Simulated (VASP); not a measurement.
**KZnF3: energy against strain**

KZnF3 (cubic perovskite, Pm-3m, 13.364 Å³/atom and stress up to 0.01 GPa in the relaxed cell, cube axes along x, y and z) under a strain ε along a cube axis (axis z), the other axes held. PBEsol in VASP (plane waves, PAW), 600 eV, 8×8×8 Γ-centred mesh, Gaussian smearing 0.05 eV; ions are relaxed, or left where forces stay under 0.02 eV/Å, within the symmetry of each cell.

Here s stands for strain and y for E less E0.

```
strain (%)  E less E0 (meV/atom)
----------  --------------------
-1.50                       1.79
-1.00                       0.88
-0.50                       0.29
0.00                        0.00
0.50                        0.01
1.00                        0.28
1.50                        0.82
3.00                           ?
```

Fit y against s with a parabola, and predict the withheld value at s = 3.00.

Least squares gives y = 0.003 - 0.3136·s + 0.5786·s². Residuals (row less fit): 0.015, -0.015, -0.014, -0.003, 0.019, 0.012, -0.014; standard error 0.019 (degrees of freedom: 4). Twice the quadratic coefficient over the volume, 2 × 0.5786 meV × 10⁴ × 0.1602 / 13.364 Å³, is the elastic constant C11 = 139 ± 2 GPa (± standard error of the fit, which holds the terms cut off). The linear term isn't a real stress of the relaxed cell: at a fixed cutoff the number of plane waves grows with the cell, which lowers the energy on stretching and shifts the minimum to a small positive strain (Pulay stress). At the withheld row, y = 0.003 - 0.3136 × 3.0 + 0.5786 × 3.0² = 4.270 meV/atom. The calculation gives 3.83 meV/atom, 0.440 meV/atom below the prediction (11.5 % of the range of y with the withheld row included). The row lies outside the fitted rows, so this is an extrapolation. From the scatter of the fitted rows alone, a prediction at this place has a standard error of 0.071 meV/atom, so the miss is 6.2 times that.

A polynomial of degree 3 through the 12 other runs of the series gives 3.80 there, so most of the miss is curvature that the fit leaves out. The primitive cell can neither tilt nor turn polar against its symmetry, as such crystals can under strain. Rows are the converged runs of the series near zero and its far end, less any whose ions stayed unrelaxed beside relaxed ones; series whose fitted rows scatter by over a few per cent of the range, as at a crossing or softening among them, aren't shown in this form. Most that stay on the fit to the last digits aren't either.
